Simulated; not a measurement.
**How far PBE-D3(BJ) and r2SCAN+rVV10 part for BaH$_{2}$, biaxial strain −1.49 %, plane normal [001]**

Consider BaH₂ (space group P-3m1, No. 164; a = 4.036 Å, c = 3.459 Å). Axes: x lies along a and z along c of the hexagonal cell.

(Cell as relaxed with PBE-D3(BJ).)

Levels (PAW): PBE-D3(BJ) (420 eV, no SOC); r2SCAN+rVV10 (500 eV, scalar-relativistic without spin-orbit coupling).

Each level relaxes its own structure.

| base | PBE-D3(BJ) | r2SCAN+rVV10 |
|---|---|---|
| volume per atom | 16.26 Å³ | 16.90 Å³ |
| lattice parameter a | 4.036 Å | 4.089 Å |
| band gap | 0.71 eV | 1.15 eV |

Perturbation: compressive biaxial strain of 1.49 % in the plane normal to [001], as in epitaxy on a mismatched substrate; the out-of-plane cell vector and the atoms relax.

```json
[
 {"quantity": "electron mass (principal values)", "PBE-D3(BJ)": "0.29, 1.3, 1.3 mₑ", "r2SCAN+rVV10": "0.30, 1.4, 1.4 mₑ"},
 {"quantity": "gap character", "PBE-D3(BJ)": "direct at Γ", "r2SCAN+rVV10": "direct at Γ"},
 {"quantity": "hole mass (principal values)", "PBE-D3(BJ)": "0.17, 0.17, 2.5 mₑ", "r2SCAN+rVV10": "0.20, 0.20, 2.8 mₑ"},
 {"quantity": "pressure", "PBE-D3(BJ)": "0.72 GPa", "r2SCAN+rVV10": "0.79 GPa"}
]
```

PBE-D3(BJ)'s pressure lies 0.06 GPa below r2SCAN+rVV10's; the two agree on the gap character. Neither level is exact; r2SCAN+rVV10 is the comparison here, not a measurement.

Effective masses come from finite differences of ±0.01 Å⁻¹. One number stands for values within 4 % of each other. No symmetry-breaking start was tried, so stability is untested. The base is a generated model structure; BaH2 need not exist in this form.
